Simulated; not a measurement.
For WSe2 (P-3m1, No. 164, 12 atoms in the cell: a slab of four WSe2 layers with a wide vacuum gap between its periodic images, not the bulk crystal; start mp-1028698; a measured phase of this formula has another space group), LDA (PAW) gives:

| Quantity | Result |
|---|---|
| equilibrium lattice constant a | 3.249 Å |
| cohesive energy | 6.34 eV/atom |
| band gap | 0.99 eV |

**Question.** What does r²SCAN (PAW) give for the same quantities?

**Answer.** 
- lattice constant a: 3.315 Å (rises by 2.0 %)
- cohesive energy: 4.95 eV/atom (shrinks by 1.39 eV/atom)
- band gap: 1.44 eV (rises by 0.45 eV)

Changes are worked out from the printed values.

Unless a cell is named, each level is at its own relaxed cell. The cell's length across the layers includes the vacuum, so it is not a property of the material.

Levels without +SOC leave out spin–orbit coupling, which shifts energies and cells of such heavy elements.

Levels without +SOC have no spin–orbit coupling; where heavier elements are present it shifts gaps, mostly down, and can invert bands. Density-functional gaps are differences of (generalised) Kohn–Sham levels.

The crystal itself was run without spin with LDA, r²SCAN; a magnetic state was not tried in these runs.

Caveats: the relaxation could not lower the start's symmetry, so the cell can be a saddle point above a distorted one (LDA, r²SCAN). The program's density-functional and Hartree–Fock values are scalar-relativistic unless marked +SOC, with PAW data made under PBE.

A start named mp-… is a Materials Project structure, which need not be a measured phase.
